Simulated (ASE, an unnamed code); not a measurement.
TiB2 (AlB2 type), cell Ti36B72, started from the crystal [in the CHGNet run: it stayed crystalline; mean temperature 299 K (target 300 K); density 4.45 g/cm³], 300 K. 6 frames were taken from MD with the machine-learned potential CHGNet 0.3.0 (ASE) and computed both with the unnamed code with PBE and with the machine-learned potential CHGNet 0.3.0.

- plane-wave cutoff: 420 eV
- k-points: one point, (1/4, 1/4, 1/4)
- Fermi-Dirac width: 0.086 eV
- spin: not polarised; no spin-orbit coupling

The cell was prepared with CHGNet: settle: 610 steps of 1.5 fs, 300 K, Langevin with a Berendsen-type barostat every 10 steps; hold: 300 steps, 300 K, NVT (Langevin) at the mean cell. The single k-point off the zone centre breaks the cell's symmetry and adds a spurious shear stress. A crystal that survives a few picoseconds in a small periodic cell needn't be the stable phase at this temperature. Nuclei are classical, so zero-point motion is missing. On the run's last frame a denser k-mesh moved the forces by 0.057 eV/Å rms, the static pressure by 0.05 GPa and the free energy by 2 meV/atom, which is about how far such values are converged.

### Question
Estimate the errors of the potential against DFT for these frames.

### Answer

rms force component in DFT: 1.04 eV/Å
rms force difference, CHGNet less DFT: 0.618 eV/Å
relative force difference: 59 %
slope of CHGNet against DFT forces: 0.43
rms difference of relative energies: 1.9 meV/atom
spread of DFT energies over the frames: 3.0 meV/atom
static pressure, CHGNet less DFT: -1.41 GPa
force difference by element: B 0.434, Ti 0.876 eV/Å
Forces are off by 59 % of their rms size. The potential was trained on another code's PBE and PBE+U relaxation paths of database crystals (MPtrj), so part of the difference is that of settings: a denser k-mesh moves the DFT forces of one frame by 0.057 eV/Å rms and its pressure by 0.05 GPa.
